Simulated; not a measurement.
Ni on the Zn site (Ni_Zn) in zinc-blende ZnSe: one set of geometries, relaxed with PBE, evaluated (PAW, plane waves to 420 eV, 500 eV under r2SCAN) with PBE, r2SCAN.

Details: 64-site cell; 2×2×2 shifted k-points; start: the Zn site; charged states image-corrected; no Hubbard U; finite-size errors of tenths of an eV.

| quantity | PBE | r2SCAN |
|---|---|---|
| host gap (eV) | 1.15 | 1.71 |
| ε(+1/0) above the VBM (eV) | 0.13 | not settled |
| neutral formation energy against fcc Ni, ferromagnetic, hcp Zn (eV) | 1.79 | 1.57 |
| largest moment on one atom at charge 0 (μB) | 1.23 | 1.45 |

PBE narrows the gap by 0.56 eV against r2SCAN, the highest level run.

The program is a first-principles code.
